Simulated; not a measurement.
Start of a relaxation of (Ge)4/(GaAs)2 zinc blende (110) superlattice on GaAs (the substrate's cell is 0.1 % off cubic on its mesh, so the two in-plane strains differ):

```
CELL_PARAMETERS angstrom
      4.06417     0.00000     0.00000
      0.00000     5.74176     0.00000
      0.00000     0.00000    12.21654
ATOMIC_POSITIONS crystal
  Ge 0.00000 0.00000 0.00000
  Ge 0.50000 0.25000 0.00000
  Ge 0.50000 0.50000 0.16683
  Ge 0.00000 0.75000 0.16683
  Ge 0.00000 0.00000 0.33366
  Ge 0.50000 0.25000 0.33366
  Ge 0.50000 0.50000 0.50049
  Ge 0.00000 0.75000 0.50049
  Ga 0.00000 0.00000 0.66708
  As 0.50000 0.25000 0.66708
  Ga 0.50000 0.50000 0.83342
  As 0.00000 0.75000 0.83342
```

Calculation: PBE (plane waves to 420 eV, PAW). Spin–orbit coupling is left out. Its k-point mesh 8×6×3, Fermi–Dirac width 0.01 eV.

Held fixed: cell quantities a, b, angles; free forces relaxed under 0.02 eV/Å.

Task: What does it relax into, and how much energy is released?

Result: The energy falls by 0.041 eV, and the end has space group Pmn2_1, which the start had and the run cannot lower.

```
CELL_PARAMETERS angstrom
      4.06417     0.00000     0.00000
      0.00000     5.74176     0.00000
      0.00000     0.00000    12.24707
ATOMIC_POSITIONS crystal
  Ge 0.00000 0.99959 0.00333
  Ge 0.50000 0.24926 0.99802
  Ge 0.50000 0.48892 0.16742
  Ge 0.00000 0.73937 0.16653
  Ge 0.00000 0.98892 0.33307
  Ge 0.50000 0.23937 0.33397
  Ge 0.50000 0.49959 0.49716
  Ge 0.00000 0.74926 0.50247
  Ga 0.00000 0.00991 0.66451
  As 0.50000 0.26296 0.66761
  Ga 0.50000 0.50991 0.83598
  As 0.00000 0.76296 0.83288
```
